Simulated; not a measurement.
# (Si,Ge,Sn): Sn₃GeSi₄

A 16-atom cell of (Si,Ge,Sn) started in the diamond structure, site fractions Si 0.500, Ge 0.125, Sn 0.375, short-range order 0.00 among the nearest mixed sites of the first mixed sublattice (0 is random, a negative value favours unlike neighbours), space group P1 at the end.

The mixing enthalpy is taken against the end members in the diamond type, relaxed in the same cell and mesh.

Values marked by level come from PBE (plane waves to 420 eV, PAW); HSE06 (plane waves to 420 eV, PAW). Geometries and values that name no level are of the first. Spin–orbit coupling is left out. Its k-point mesh 4×4×4, Fermi–Dirac width 0.01 eV. HSE06 ran on meshes of its own (3×3×3); its edges and gaps are taken over the mesh and over extra points off it, mostly where PBE has its edges.

| Quantity | Value |
|---|---|
| volume per atom | 26.35 Å³ |
| Si–Sn bonds (within 1.22 times the sum of covalent radii) | 2.597 Å on average, from 2.547 to 2.648 (11) |
| Si–Si bonds (within 1.22 times the sum of covalent radii) | 2.483 Å on average, from 2.385 to 2.547 (8) |
| Sn–Sn bonds (within 1.22 times the sum of covalent radii) | 2.748 Å on average, from 2.736 to 2.765 (5) |
| Ge–Si bonds (within 1.22 times the sum of covalent radii) | 2.503 Å on average, from 2.453 to 2.539 (5) |
| mixing enthalpy per site of the mixed sublattice | 167 meV |
| departure of the mean lattice parameter from Vegard's line | under 0.15 %, inside the noise of the relaxations |
| PBE gap over the mesh and listed points off it | closed or nearly so |
| HSE06 gap (3×3×3 mesh) | 0.04 eV |

```
CELL_PARAMETERS angstrom
      0.01889     5.94538     5.94151
      5.97953     0.01218     5.94785
      5.98191     5.95410     0.00979
ATOMIC_POSITIONS crystal
  Si 0.01271 0.98890 0.98760
  Sn 0.98951 0.01125 0.51230
  Si 0.99252 0.51186 0.01077
  Si 0.99886 0.49236 0.49492
  Sn 0.51206 0.99273 0.98567
  Si 0.49174 0.99849 0.51512
  Si 0.49343 0.51356 0.99694
  Sn 0.51347 0.49249 0.49779
  Sn 0.11345 0.13731 0.11305
  Si 0.12964 0.13029 0.63254
  Si 0.12530 0.62632 0.12449
  Sn 0.11258 0.61263 0.63712
  Sn 0.63077 0.13057 0.13006
  Si 0.61729 0.11834 0.61570
  Ge 0.63653 0.61284 0.11359
  Ge 0.63016 0.63006 0.63233
```
